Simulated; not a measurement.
**TiO2, response to strain**

Base system: TiO2 in the rutile structure (space group P4_2/mnm, No. 136; a = 4.643 Å, c = 2.964 Å). Axes: x, y, z lie along a, b, c of the conventional cell.

Strains are applied to the cell and any free atomic positions relax.

The values are results of PBE (PAW; 420 eV plane waves; no spin-orbit coupling), not measurements.

Candidates:
(a) tensor shear ε_xz = +1.33 %
(b) tensor shear ε_xz = +1.00 %
(c) tensor shear ε_xz = +1.67 %

Notes on the quantities. energy relative to the base: free energy F.

Q: Order them by energy relative to the base, lowest first.

A: (b) tensor shear ε_xz = +1.00 % (+1.5 meV/atom), (a) tensor shear ε_xz = +1.33 % (+2.7 meV/atom), (c) tensor shear ε_xz = +1.67 % (+4.3 meV/atom)

No phonon test of stability was made. The final runs are not spin-polarised.
